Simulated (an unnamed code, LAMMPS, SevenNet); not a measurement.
# How well does each level of theory give the bulk modulus B0 of rutile RuO2?

Reference value: 270 GPa (measured, room temperature, not corrected to a static lattice; as tabulated in LI and ZENG (2008), arXiv:0807.3251).

Q: What do ionic model grimes2000, SevenNet-l3i5, LDA, PBE, PBEsol, r²SCAN give, and how far is each from the reference?

A: 
```tsv
level (code)	value (GPa)	cell (Å³/atom)	difference (%)
ionic model grimes2000 (shell model, LAMMPS)	316	10.39	+17.0
SevenNet-l3i5	242	10.80	-10.4
LDA (unnamed code)	301	10.04	+11.5
PBE (unnamed code)	251	10.64	-7.0
PBEsol (unnamed code)	279	10.28	+3.3
r²SCAN (unnamed code)	280	10.39	+3.7
```

The reference is not for a static lattice or low temperature, so close values are not ranked against it.

The reference isn't brought to a static lattice, while the calculations are for one, so the differences are not the levels' errors alone. A static lattice is as a rule stiffer than a warm one, by over a tenth in soft solids. The crystal itself was run without spin with LDA, PBE, PBEsol, r²SCAN; a magnetic state was not tried in these runs. Each level is taken at its own relaxed cell. Cutoffs differ between the levels. The unnamed code's density-functional and Hartree–Fock values are scalar-relativistic unless marked +SOC, with PAW data made under PBE.

Empirical potentials (ionic model grimes2000) are fitted to chosen data: where that held the value shown, agreement is built in, and what lay outside the fit can be far off. Machine-learned potentials (SevenNet-l3i5) are trained on DFT data: a solid inside that data is no test of them.

Differences are worked out from the printed values.

The unnamed code is a first-principles code.
